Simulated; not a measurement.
Consider the formation energy of the neutral C_i in Si (diamond, Fd-3m). Reaction: C (graphite) + 64 Si (diamond) → cell A.

Cell A: a supercell of 64 sites of Si (diamond, Fd-3m) with C off the lattice sites (3 Si at 1.76–1.82 Å); spin state with PBE: run without spin, k-point mesh 2×2×2.
```
CSi64
1.0
   10.84289     0.00000     0.00000
    0.00000    10.84289     0.00000
    0.00000     0.00000    10.84289
Si C
64 1
Direct
  0.00000   0.00000   0.93512
  0.11357   0.11357   0.14534
  0.99787   0.25473   0.25662
  0.12628   0.37780   0.37581
  0.25473   0.99787   0.25662
  0.37780   0.12628   0.37581
  0.23709   0.23709   0.00401
  0.36987   0.36987   0.12252
  0.00000   0.00000   0.49739
  0.12548   0.12548   0.62034
  0.00182   0.25586   0.74068
  0.12379   0.37164   0.87634
  0.25586   0.00182   0.74068
  0.37164   0.12379   0.87634
  0.25161   0.25161   0.49850
  0.37525   0.37525   0.62585
  0.00000   0.50000   0.99894
  0.12378   0.62540   0.12432
  0.00213   0.74527   0.25662
  0.12798   0.87202   0.37835
  0.25017   0.49997   0.24783
  0.37596   0.62404   0.37285
  0.24864   0.75136   0.00020
  0.37460   0.87622   0.12432
  0.00000   0.50000   0.49863
  0.12698   0.61986   0.62301
  0.99818   0.74414   0.74068
  0.13650   0.86350   0.85245
  0.25016   0.49779   0.75274
  0.37476   0.62524   0.87635
  0.25291   0.74709   0.50160
  0.38014   0.87302   0.62301
  0.50000   0.00000   0.99894
  0.62540   0.12378   0.12432
  0.49997   0.25017   0.24783
  0.62404   0.37596   0.37285
  0.74527   0.00213   0.25662
  0.87202   0.12798   0.37835
  0.75136   0.24864   0.00020
  0.87622   0.37460   0.12432
  0.50000   0.00000   0.49863
  0.61986   0.12698   0.62301
  0.49779   0.25016   0.75274
  0.62524   0.37476   0.87635
  0.74414   0.99818   0.74068
  0.86350   0.13650   0.85245
  0.74709   0.25291   0.50160
  0.87302   0.38014   0.62301
  0.50000   0.50000   0.00119
  0.63013   0.63013   0.12252
  0.50003   0.74983   0.24783
  0.62220   0.87372   0.37581
  0.74983   0.50003   0.24783
  0.87372   0.62220   0.37581
  0.76291   0.76291   0.00401
  0.88643   0.88643   0.14534
  0.50000   0.50000   0.49979
  0.62475   0.62475   0.62585
  0.50221   0.74984   0.75274
  0.62836   0.87621   0.87634
  0.74984   0.50221   0.75274
  0.87621   0.62836   0.87634
  0.74839   0.74839   0.49850
  0.87452   0.87452   0.62034
  0.00000   0.00000   0.09715
```

Reference: C (graphite, P6₃/mmc), 4 atoms in the cell, k-point mesh 18×18×6 on the run's own vectors. Conventional cell: a = b = 2.4650 Å, c = 6.7419 Å, α = β = 90.00°, γ = 120.00°.

Reference: Si (diamond, Fd-3m), 64 atoms in the cell, the relaxed perfect crystal repeated, atoms not moved again, k-point mesh 2×2×2 on the run's own vectors.

All numbers come from an electronic-structure code, plane waves with PAW, the program's default PAW set, cutoff 420 eV, 500 eV for r2SCAN. The structures are at rest with PBE+D3(BJ), within the held lattices; other levels are single points on them. HSE06 runs on coarser k-point meshes, mended by the PBE difference between the two meshes. Some cells are metallic or hold partly filled levels, where a hybrid on a coarse mesh is less sure. Neutral cells; Fermi-Dirac smearing of at most 0.05 eV in the solids, energies taken to zero width. The lattices are those relaxed with PBE+D3(BJ), so at other levels the solids can be strained, which adds to the spread. Larger cells are relaxed from a start prepared with the learned potential CHGNet till forces fall under 0.03 eV/Å, which some starts already meet. A dispersion term (D3(BJ), or D4 for r2SCAN) was computed beside these levels and is taken off wherever the name lacks it. The PAW files were made for PBE and serve at the other functionals too. Space groups of crystals are read within 0.01 Å. Static lattices, no vibrational contributions. Cells are local rest points, mostly with their start's symmetry. No correction for cell size. The state moves with the level: A is free of partly filled levels with HSE06 but metallic or partly filled with PBE. Mesh and cell size may move defect energies by 0.1 eV or more. Cell A has symmetry Cmm2 within 0.02 Å and got no random move, so less symmetric positions, which may lie lower, weren't tried.

### Question
Give the value at the level PBE+D3(BJ).

### Answer
3.47 eV, for C (graphite) + 64 Si (diamond) → cell A.

### Question
List the value at the remaining levels and say how far they part.

### Answer
| Level | value (eV) | less PBE+D3(BJ) |
|---|---|---|
| r2SCAN | 3.76 | 0.29 |
| r2SCAN+D4 | 3.70 | 0.23 |
| HSE06 | 3.96 | 0.49 |

The levels shown span 0.49 eV, from PBE+D3(BJ) (3.47) to HSE06 (3.96).
